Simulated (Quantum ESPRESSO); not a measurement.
## Worked example: self-consistent single point of Ag3O (P-31m, 8 atoms in the cell) in Quantum ESPRESSO

Computed with PBEsol, GBRV 1.5 ultrasoft (PBESOL) pseudopotentials (plane waves; Quantum ESPRESSO).

Input:

```fortran
&control
 calculation = 'scf'
 prefix = 'Ag3O'
 outdir = './work'
 pseudo_dir = './'
 tprnfor = .true.
 tstress = .true.
/
&system
 ibrav = 0
 nat = 8
 ntyp = 2
 ecutwfc = 40
 ecutrho = 320
 occupations = 'smearing'
 smearing = 'gauss'
 degauss = 0.0099958
/
&electrons
 conv_thr = 1.0e-11
/
ATOMIC_SPECIES
O     15.9990  o_pbesol_v1.2.uspp.F.UPF
Ag   107.8682  ag_pbesol_v1.4.uspp.F.UPF
ATOMIC_POSITIONS crystal
O     0.3333333333    0.6666666667    0.5000000000
O     0.6666666667    0.3333333333    0.5000000000
Ag    0.3108500000    0.0000000000    0.2228000000
Ag    0.0000000000    0.3108500000    0.2228000000
Ag    0.6891500000    0.6891500000    0.2228000000
Ag    0.0000000000    0.6891500000    0.7772000000
Ag    0.6891500000    0.0000000000    0.7772000000
Ag    0.3108500000    0.3108500000    0.7772000000
K_POINTS automatic
5 5 5  0 0 0
CELL_PARAMETERS angstrom
   5.3179999438     0.0000000000     0.0000000000
  -2.6589999719     4.6055230487     0.0000000000
   0.0000000000     0.0000000000     4.9510000000
```

The program printed (abridged):

```
     Message from routine setup:
     using ibrav=0 with symmetry is DISCOURAGED, use correct ibrav instead
     G-vector sticks info
     --------------------
     sticks:   dense  smooth     PW     G-vecs:    dense   smooth      PW
     Sum        2233    1111    313                79145    27955    4293

     bravais-lattice index     =            0
     lattice parameter (alat)  =      10.0496  a.u.
     unit-cell volume          =     818.3080 (a.u.)^3
     number of atoms/cell      =            8
     number of atomic types    =            2
     number of electrons       =       126.00
     number of Kohn-Sham states=           76
     kinetic-energy cutoff     =      40.0000  Ry
     charge density cutoff     =     320.0000  Ry
     scf convergence threshold =      1.0E-11
     mixing beta               =       0.7000
     number of iterations used =            8  plain     mixing
     Exchange-correlation= SLA  PW   PSX  PSC
                           (   1   4  10   8   0   0   0)

     crystal axes: (cart. coord. in units of alat)
               a(1) = (   1.000000   0.000000   0.000000 )
               a(2) = (  -0.500000   0.866025   0.000000 )
               a(3) = (   0.000000   0.000000   0.930989 )

     reciprocal axes: (cart. coord. in units 2 pi/alat)
               b(1) = (  1.000000  0.577350 -0.000000 )
               b(2) = (  0.000000  1.154701  0.000000 )
               b(3) = (  0.000000 -0.000000  1.074126 )

     ./o_pbesol_v1.2.uspp.F.UPF
     Pseudo is Ultrasoft + core correction, Zval =  6.0
     Using radial grid of  737 points,  5 beta functions with:
     Q(r) pseudized with  8 coefficients,  rinner =    0.900   0.900   0.900
                                                       0.900   0.900

     ./ag_pbesol_v1.4.uspp.F.UPF
     Pseudo is Ultrasoft + core correction, Zval = 19.0
     Using radial grid of  887 points,  6 beta functions with:
     Q(r) pseudized with  6 coefficients,  rinner =    1.300   1.300   1.300
                                                       1.300   1.300

     atomic species   valence    mass     pseudopotential
     O                 6.00    15.99900     O ( 1.00)
     Ag               19.00   107.86820     Ag( 1.00)

     12 Sym. Ops., with inversion, found

   Cartesian axes

     site n.     atom                  positions (alat units)
         1        O      tau(   1) = (  -0.0000000   0.5773503   0.4654946  )
         2        O      tau(   2) = (   0.5000000   0.2886751   0.4654946  )
         3        Ag     tau(   3) = (   0.3108500   0.0000000   0.2074244  )
         4        Ag     tau(   4) = (  -0.1554250   0.2692040   0.2074244  )
         5        Ag     tau(   5) = (   0.3445750   0.5968214   0.2074244  )
         6        Ag     tau(   6) = (  -0.3445750   0.5968214   0.7235647  )
         7        Ag     tau(   7) = (   0.6891500   0.0000000   0.7235647  )
         8        Ag     tau(   8) = (   0.1554250   0.2692040   0.7235647  )

     number of k points=    19  Gaussian smearing, width (Ry)=  0.0100
                       cart. coord. in units 2pi/alat
        k(    1) = (   0.0000000   0.0000000   0.0000000), wk =   0.0160000
        k(    2) = (   0.0000000   0.0000000   0.2148253), wk =   0.0320000
        k(    3) = (   0.0000000   0.0000000   0.4296506), wk =   0.0320000
   [... 16 lines left out ...]

     Dense  grid:    79145 G-vectors     FFT dimensions: (  60,  60,  54)

     Smooth grid:    27955 G-vectors     FFT dimensions: (  45,  45,  40)

     Initial potential from superposition of free atoms

     starting charge     122.9997, renormalised to     126.0000

     Self-consistent Calculation

     iteration #  1     ecut=    40.00 Ry     beta= 0.70
     Davidson diagonalization with overlap
     ethr =  1.00E-02,  avg # of iterations =  2.1

     total energy              =   -1832.82870796 Ry
     estimated scf accuracy    <       8.38362228 Ry

     iteration #  2     ecut=    40.00 Ry     beta= 0.70
     Davidson diagonalization with overlap
     ethr =  6.65E-03,  avg # of iterations =  2.1

     total energy              =   -1832.54737303 Ry
     estimated scf accuracy    <      25.15518566 Ry

     iteration #  3     ecut=    40.00 Ry     beta= 0.70
     Davidson diagonalization with overlap
     ethr =  6.65E-03,  avg # of iterations =  2.0

     total energy              =   -1837.10344193 Ry
     estimated scf accuracy    <       3.52785369 Ry

   [... 8 blocks of this kind left out ...]

     iteration # 12     ecut=    40.00 Ry     beta= 0.70
     Davidson diagonalization with overlap
     ethr =  1.46E-12,  avg # of iterations =  2.0

     total energy              =   -1837.48465347 Ry
     estimated scf accuracy    <          2.4E-10 Ry

     iteration # 13     ecut=    40.00 Ry     beta= 0.70
     Davidson diagonalization with overlap
     ethr =  1.87E-13,  avg # of iterations =  2.0

     End of self-consistent calculation

          k = 0.0000 0.0000 0.0000 (  3481 PWs)   bands (ev):

   -76.4663 -76.4542 -76.4542 -76.4516 -76.4498 -76.4498 -40.0494 -40.0302
   -40.0064 -40.0064 -40.0061 -39.9994 -39.9994 -39.9749 -39.9749 -39.9548
   -39.9321 -39.9321 -39.9211 -39.9211 -39.9100 -39.9089 -39.9009 -39.9009
   [... 7 lines left out ...]

          k = 0.0000 0.0000 0.2148 (  3493 PWs)   bands (ev):

   -76.4659 -76.4540 -76.4540 -76.4521 -76.4499 -76.4499 -40.0440 -40.0280
   -40.0118 -40.0118 -40.0081 -40.0007 -40.0007 -39.9720 -39.9720 -39.9534
   -39.9315 -39.9315 -39.9186 -39.9186 -39.9147 -39.9118 -39.9004 -39.9004
   [... 7 lines left out ...]

   [... 17 blocks of this kind left out ...]

     the Fermi energy is    14.6020 ev

!    total energy              =   -1837.48465347 Ry
     estimated scf accuracy    <          8.5E-12 Ry
     smearing contrib. (-TS)   =      -0.00132526 Ry
     internal energy E=F+TS    =   -1837.48332821 Ry

     The total energy is F=E-TS. E is the sum of the following terms:
     one-electron contribution =    -805.30005233 Ry
     hartree contribution      =     464.45037484 Ry
     xc contribution           =    -186.39126778 Ry
     ewald contribution        =   -1310.24238293 Ry

     convergence has been achieved in  13 iterations

     Forces acting on atoms (cartesian axes, Ry/au):

     atom    1 type  1   force =     0.00000000    0.00000000    0.00000000
     atom    2 type  1   force =     0.00000000    0.00000000    0.00000000
     atom    3 type  2   force =    -0.00117778   -0.00000000   -0.00619997
     atom    4 type  2   force =     0.00058889   -0.00101998   -0.00619997
     atom    5 type  2   force =     0.00058889    0.00101998   -0.00619997
     atom    6 type  2   force =    -0.00058889    0.00101998    0.00619997
     atom    7 type  2   force =     0.00117778    0.00000000    0.00619997
     atom    8 type  2   force =    -0.00058889   -0.00101998    0.00619997

     Total force =     0.015458     Total SCF correction =     0.000027

          total   stress  (Ry/bohr**3)                   (kbar)     P=      -38.19
  -0.00026563  -0.00000000   0.00000000          -39.08       -0.00        0.00
  -0.00000000  -0.00026563  -0.00000000           -0.00      -39.08       -0.00
   0.00000000  -0.00000000  -0.00024750            0.00       -0.00      -36.41

   JOB DONE.
```

The run converged in 13 iterations.

The starting cell comes from a database of published, mostly measured structures (it also holds non-ambient and calculated ones), without a prior relaxation at this level. With a pressure of about -4 GPa the cell is away from its equilibrium volume at this level. The run gives no clean gap (levels at the Fermi energy touch, overlap or are partly filled at this smearing), which alone does not show that the compound is a metal.

Cost on one core of a shared machine: roughly 2 min.
